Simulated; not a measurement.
Strongest site found for several adsorbates on hcp Ru (0001).

These are PBE (plane waves to 420 eV, PAW) values and carry that method's errors.

Counted are starts at which the adsorbate stayed whole and on top. Thin slabs; no dispersion, zero-point or thermal terms; negative values mean more stable than the clean slab plus the listed reference, so a positive value doesn't mean that the free atom or fragment fails to bind.

```csv
"adsorbate, area an adsorbate",reference,bonded to,E_ads (eV),shortest bond to the host (Å)
"C, 58 Å²",an atom of graphite,3 Ru,0.09,…
"Br, 6 Å²",½ Br2(g),Ru,0.14,2.49
"Al, 13 Å²",an atom of fcc Al,3 Ru,-0.77,2.55
"Si, 6 Å²",an atom of silicon,3 Ru,-0.74,2.55
"Si, 26 Å²",an atom of silicon,3 Ru,…,2.37
"CF2, 26 Å²",CF4(g) − F2(g),2 Ru,…,2.08
"F, 58 Å²",½ F2(g),3 Ru,-2.93,2.28
"S, 58 Å²",⅛ S8(g),3 Ru,-2.71,…
```

Task: Complete the blanks.

Result: 
- C, 58 Å², shortest bond to the host (Å): 1.92
- Si, 26 Å², E_ads (eV): -0.92
- CF2, 26 Å², E_ads (eV): 5.14
- S, 58 Å², shortest bond to the host (Å): 2.31
